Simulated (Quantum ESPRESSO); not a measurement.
**σxx against uniaxial strain in rock-salt MgSe (space group 225): C11 (Quantum ESPRESSO, PBE)**

```yaml
crystal:
  lattice:
    - [0.00000, 2.75450, 2.75450]
    - [2.71319, 0.00000, 2.75450]
    - [2.71319, 2.75450, 0.00000]
  atoms:
    - { symbol: Mg, position: [0.00000, 0.00000, 0.00000] }
    - { symbol: Se, position: [0.50000, 0.50000, 0.50000] }
```

Computed with PBE, GBRV 1.5 ultrasoft (PBE) pseudopotentials (plane waves; Quantum ESPRESSO 7.5). Settings: ecutwfc = 52 Ry; ecutrho = 260 Ry; occupations = smearing; smearing = fermi-dirac; degauss = 0.000734986 Ry; potentials = {Mg: mg_pbe_v1.4.uspp.F.UPF, Se: se_pbe_v1.uspp.F.UPF}; K_POINTS = automatic 12 12 12 0 0 0; conv_thr = 1e-10 Ry; mixing_beta = 0.3. The cell above is the first row's. The rows stretch one cube axis (x) by the strain ε and hold the other two. Stress is positive in tension. In all rows fractional positions and the k mesh are held.

| ε (%) | σxx (GPa) |
|---|---|
| -1.5 | ? |
| -1.0 | -1.19 |
| -0.5 | -0.57 |
| 0.0 | 0.02 |
| 0.5 | 0.58 |
| 1.0 | 1.10 |
| 1.5 | 1.59 |
| 2.0 | 2.05 |

**Question.** Fit σxx against ε with a parabola, and predict the withheld value at ε = -1.5.

**Answer.** Least squares gives σxx = 0.021 + 1.1457·ε - 0.0657·ε². Residuals (row less fit): 0.000, -0.002, -0.001, 0.003, -0.001, -0.002, 0.000; standard error 0.002 (degrees of freedom: 4). The slope at ε = 0, 1.1457 GPa per cent, gives C11 ≈ 100 × 1.1457 = 115 GPa, for the static lattice. At the withheld row, σxx = 0.021 + 1.1457 × (-1.5) - 0.0657 × (-1.5)² = -1.845 GPa. The calculation gives -1.86 GPa, 0.015 GPa below the prediction (0.4 % of the range of σxx in the table). The row lies outside the fitted rows, so this is an extrapolation.

Carrying the step between the two nearest rows on in a straight line would have given -1.81, off by 0.05; series whose last step already gives the withheld value aren't shown. The reference cell has the volume at which an earlier scan in this program and functional put its minimum by a fit. This is one of several polymorphs. The runs keep the symmetry of the cell, so they don't test it for distortions. The unstrained cell stands at a pressure of -0.02 GPa, and the constants belong to that pressure. By symmetry this strain leaves no force on the atoms; the largest in the rows is 0.000 eV/Å. Cutoffs and mesh are single choices, not tested for convergence of this quantity. Series with a scatter that would blur these digits, or in which a gap closes, are not shown. Strain series were run only where this level's volume lies within 10 % of a first guess from the measured size.
